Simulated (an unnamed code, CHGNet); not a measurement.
Segregation of P: Si (diamond structure), Σ3 (112) [1-10] symmetric tilt

One P atom replaces one Si atom in a bicrystal of 36 atoms (one solute to 37 Å² of one boundary, a high coverage); atoms relaxed, cell held. The boundary is the mirror-symmetric one, a single period long along [1-10], so reconstructions that double this period are shut out. Its plane holds two unlike sites (both at 0.00 Å), one under-coordinated and one over-coordinated, and the energies hold for this structure only. Energies count from the site farthest from both boundaries, which lies only 4.7 Å away; negative means that the solute is drawn to the site. The cell is neutral, and spin is allowed where the electrons are odd. 

Levels: PBE (unnamed code, plane waves, PAW) and the machine-learned potential CHGNet 0.3.0. Scalar-relativistic, no spin-orbit coupling.

```json
[
 {"distance (Å)": "0.00", "PBE (eV)": "-0.53", "CHGNet (eV)": "-0.17"},
 {"distance (Å)": "0.00", "PBE (eV)": "0.00", "CHGNet (eV)": "-0.19"},
 {"distance (Å)": "1.20", "PBE (eV)": "-0.09", "CHGNet (eV)": "-0.09"},
 {"distance (Å)": "2.18", "PBE (eV)": "0.10", "CHGNet (eV)": "0.02"},
 {"distance (Å)": "4.67", "PBE (eV)": "0.00", "CHGNet (eV)": "0.00"}
]
```
